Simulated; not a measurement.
Data:

```
CELL_PARAMETERS angstrom
      1.56016     0.90076     5.83965
     -1.56016     0.90076     5.83965
      0.00000    -1.80152     5.83965
ATOMIC_POSITIONS crystal
  W  0.00064 0.00064 0.00064
  S  0.42357 0.42357 0.42357
  S  0.24449 0.24449 0.24449
```

Level of theory: PBEsol+D3BJ, rigid bands (plane waves, PAW, scalar-relativistic). Cell: cell and atoms relaxed with PBEsol+d3bj.

Problem. Predict the electron conductivity mass (n e² τ/σ) at 300 K, by direction if it differs.

Solution. 0.56 (x), 0.56 (y), 0.39 (z) mₑ.

Problem. And the band gap?

Solution. 0.67 eV at this level; semilocal functionals usually fall short of the measured gap.

Rigid bands, one relaxation time for all states, no polarons. Spin-orbit coupling is left out; where it splits the top of the valence band it changes the hole mass and lowers the gap. Geometry: cell and atoms relaxed with PBEsol+D3(BJ).

WS2 (R3m) is not the form stable at room temperature and pressure; it is a metastable, high-pressure, high- or low-temperature or hypothetical form.
